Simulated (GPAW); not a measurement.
A working GPAW input for the (101) slab of Ni3Si (cut from a parent of space group no. 221; 12 atoms in the cell) (DFT PBE, plane waves, GPAW PAW datasets PBE (gpaw-data 1.0.1)):

```python
from ase import Atoms
from gpaw import GPAW, PW

atoms = Atoms(['Si', 'Si', 'Si', 'Ni', 'Ni', 'Ni', 'Ni', 'Ni', 'Ni', 'Ni', 'Ni', 'Ni'],
              cell=[[3.545100, 0.000000, 0.000000],
                    [0.000000, 5.013529, 0.000000],
                    [0.000000, 0.000000, 16.204900]],
              scaled_positions=[[0.000000, 0.625000, 0.385130],
                                [0.000000, 0.125000, 0.538288],
                                [0.000000, 0.625000, 0.691451],
                                [0.500000, 0.375000, 0.308549],
                                [0.000000, 0.125000, 0.385130],
                                [0.500000, 0.875000, 0.308549],
                                [0.500000, 0.875000, 0.461712],
                                [0.000000, 0.625000, 0.538288],
                                [0.500000, 0.375000, 0.461712],
                                [0.500000, 0.375000, 0.614870],
                                [0.000000, 0.125000, 0.691451],
                                [0.500000, 0.875000, 0.614870]],
              pbc=(True, True, False))

calc = GPAW(mode=PW(800),
            xc='PBE',
            kpts={'size': (5, 4, 1), 'gamma': True},
            occupations={'name': 'marzari-vanderbilt', 'width': 0.136},
            nbands=-18,
            convergence={'forces': 0.001},
            symmetry={'symmorphic': False, 'tolerance': 0.0005},
            poissonsolver={'dipolelayer': 'xy'},
            maxiter=120,
            txt='-')

atoms.calc = calc

energy = atoms.get_potential_energy()
print('Energy (eV):', round(energy, 6))
forces = atoms.get_forces()
print('Forces (eV/Ang):')
print(forces.round(5))
```

The run converged in 41 iterations: free energy E − TS (from the program's reference atoms) -81.7397 eV; Fermi level (on the code's own zero) 1.95 eV; largest force (vector length) 1.186 eV/Å. Each of these slips is then made, one at a time:

(1)
```diff
-                                [0.500000, 0.875000, 0.614870]],
-              pbc=(True, True, False))
+                                [0.500000, 0.875000, 0.614870]])
```

(2)
```diff
-            xc='PBE',
+            xc='revPBE96',
```

(3)
```diff
-            maxiter=120,
+            maxiter=8,
```

Task: Predict the outcome of each change.

Result: 
(1) Periodic boundary conditions left out. The program stopped before any SCF iteration, with the message: ValueError: K-points can only be used with PBCs!.

(2) A functional name that the program does not know. The program stopped before any SCF iteration, with the message: NameError: Unknown functional: revPBE96..

(3) An iteration limit that is too low. The run ended unconverged after 8 iterations, with the message: gpaw.KohnShamConvergenceError: Did not converge! See text output for help..

The starting cell has typed, rounded lattice constants, without a prior relaxation at this level. The slab is cut from that crystal, and its faces are unrelaxed. Its lattice was rescaled in the plane by a random factor within 2.5 % of one. Spin polarisation is off. In the base run, forces exceed 1 eV/Å. Without a gap this mesh is coarse (it stands for a supercell whose shortest in-plane vector is 18 Å).

Left out of this page: 4 runs of the series outside the window shown, repeating another row's setting, or not comparable.
